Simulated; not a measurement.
zinc blende CdS, (001) cell, strained to ZnSe (CdS held in this type, which need not be the stable form; held in plane at the lattice of ZnSe): strain -3.25 and -3.25 % in plane, +4.47 % along the normal after relaxing.

```yaml
crystal:
  lattice:
    - [4.05397, 0.00000, 0.00000]
    - [0.00000, 4.05397, 0.00000]
    - [0.00000, 0.00000, 6.19029]
  atoms:
    - { symbol: Cd, position: [0.00000, 0.00000, 0.00000] }
    - { symbol: S, position: [0.50000, 0.00000, 0.25000] }
    - { symbol: Cd, position: [0.50000, 0.50000, 0.50000] }
    - { symbol: S, position: [0.00000, 0.50000, 0.75000] }
```

Values marked by level come from PBE (plane waves to 420 eV, PAW); r2SCAN (plane waves to 500 eV, PAW); PBE with spin-orbit coupling (plane waves to 420 eV, PAW); HSE06 (plane waves to 420 eV, PAW). Geometries and values that name no level are of the first. Values not marked SOC have no spin–orbit coupling; PBE gaps are too small against experiment. Its k-point mesh 8×8×5, Fermi–Dirac width 0.01 eV. HSE06 ran on meshes of its own (5×5×3); its edges and gaps are taken over the mesh and over extra points off it, mostly where PBE has its edges.

All levels ran on one geometry.

| level | mesh | gap (eV) | valence edge over the mean potential (eV) | conduction edge (eV) |
|---|---|---|---|---|
| PBE | 8×8×5 | 0.99 | 1.16 | 2.16 |
| r2SCAN | 8×8×5 | 1.44 | 0.90 | 2.34 |
| HSE06 | 5×5×3 | (withheld) | (withheld) | (withheld) |
| PBE+SOC | 8×8×5 | 0.98 | 1.18 | 2.16 |

Q: Complete the blanks.

A: 
- HSE06, gap (eV): 2.00
- HSE06, valence edge over the mean potential (eV): 0.52
- HSE06, conduction edge (eV): 2.52
